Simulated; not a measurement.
**A series of runs on a (101) slab of SrTiO3 (cut from a parent of space group no. 221; 15 atoms in the cell)**

```
SrTiO3
1.0
    3.99995     0.00000     0.00000
    0.00000     5.65679     0.00000
    0.00000     0.00000    18.91680
Sr Ti O
3 3 9
Cartesian
  0.00000   2.64386   7.38340
  0.00000   5.47225  10.15009
  0.00000   2.64386  12.91681
  1.99998   5.47225   7.38340
  1.99998   2.64386  10.15009
  1.99998   5.47225  12.91681
  0.00000   5.47225   7.38340
  1.99998   1.22966   5.99999
  1.99998   4.05806   5.99999
  0.00000   2.64386  10.15009
  1.99998   4.05806   8.76671
  1.99998   1.22966   8.76671
  0.00000   5.47225  12.91681
  1.99998   1.22966  11.53340
  1.99998   4.05806  11.53340
```

Base run A: the program with PBE, PAW files, self-consistent single point.

Its settings: kpoints.mp_grid.grid = 3 3 1; hamiltonian.xc = pbe; hamiltonian.pseudopotentials = {kind: paw} (the program's default PAW files); scf.occupations.method = cold; scf.occupations.width = 0.136 eV.

The starting cell comes from a database of computed structures (which also holds hypothetical and non-ambient phases and stackings), without a prior relaxation at this level. The slab is cut from that crystal, and its faces are unrelaxed. Its lattice was rescaled in the plane by a random factor within 2.5 % of one. Spin polarisation is off, so a magnetic state, if there is one, cannot be reached. The two faces of this cut differ, and no dipole correction was used. In the base run, forces exceed 1 eV/Å. Without a gap this mesh is coarse (it stands for a supercell whose shortest in-plane vector is 12 Å).

ΔF is the free energy per atom less that of run A. 

The last column counts the k-points left after reduction by symmetry, so it doesn't rank the meshes by density. The 2 1 1 meshes of runs B and C are far too coarse for so small a cell.

```
run  kpoints.mp_grid.grid, kpoints.mp_grid.shift  ΔF (meV/atom)  largest force (eV/Å)  k-points
---  -------------------------------------------  -------------  --------------------  --------
A                                 3 3 1, default           0.00                 4.963         4
B                                 2 1 1, default          125.6                 5.284         2
C                               2 1 1, 0.5 0.5 0         -103.6                 5.172         1
D                                 2 2 1, default           14.4                 4.937         4
E                               2 2 1, 0.5 0.5 0          -18.7                 4.688         1
F                                 3 2 1, default           -5.0                 4.669         4
G                               3 2 1, 0.5 0.5 0           -2.8                 5.045         2
H                               3 3 1, 0.5 0.5 0          -10.1                 4.789         4
I                                 3 3 1, 0.5 0 0           -9.2                 5.034         4
```

Run G against A: The free energy drops by 2.8 meV/atom and the largest force goes from 4.963 to 5.045 eV/Å.

Run H against A: The free energy falls by 10.1 meV/atom and the largest force goes from 4.963 to 4.789 eV/Å.

Keys are those of the program.
